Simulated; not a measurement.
# Worked sum: surface energy of the Si(110) slab with 4 H, the mean of its two faces, with the listed reservoirs for the atoms in excess

We look at the surface energy of the Si(110) slab with 4 H, the mean of its two faces, with the listed reservoirs for the atoms in excess. Reaction: 16 Si (diamond) + 2 H2 (gas) → cell A.

A: a slab of Si (diamond, Fd-3m) cut along (110), 20 atoms, rectangular cell of 3.87 × 5.47 Å (21.2 Å²), symmetry Pmna within 0.02 Å, 15.9 Å thick under 16 Å of vacuum, in-plane vectors held at the crystal's; planes from bottom to top: H2 | Si2 × 8 | H2; added, foreign or displaced atoms, above the top plane and below the bottom plane: four times H bound to 1 Si at 1.50 Å; spin state with PBE: run without spin.

Method: PAW, neutral cells at 0 K with nuclei at rest, on structures from PBE. The program runs with its PAW set soft_1. Other levels take these structures. The lattices are those relaxed with PBE, so at other levels the solids can be strained, which adds to the spread. Larger cells are relaxed from a start prepared with the learned potential CHGNet till forces fall under 0.03 eV/Å, which some starts already meet. A dispersion term (D3(BJ), or D4 for r2SCAN) was computed beside these levels and is taken off wherever the name lacks it. Space groups of crystals are read within 0.01 Å. Cell A has symmetry Pmna within 0.02 Å and got no random move, so less symmetric positions, which may lie lower, weren't tried.

Total energies of the cells in eV, at zero smearing width. They compare only within one column; the weights balance every element.

| cell | atoms | weight | PBE | LDA |
|---|---|---|---|---|
| A: Si(110) slab with 4 H | 20 | +1 | -10236.12189 | -9799.90164 |
| Si (diamond) | 2 | −8 | -1271.62302 | -1217.28383 |
| H2 (gas) | 2 | −2 | -31.74397 | -30.95334 |

PBE: (-10236.12189) − 8 × (-1271.62302) − 2 × (-31.74397) = 0.3502 eV; dividing by 2 × 21.155 Å² and converting at 16.022 J/m² per eV/Å² gives 0.13 J/m².

LDA: (-9799.90164) − 8 × (-1217.28383) − 2 × (-30.95334) = 0.2757 eV; dividing by 2 × 21.155 Å² and converting at 16.022 J/m² per eV/Å² gives 0.10 J/m².
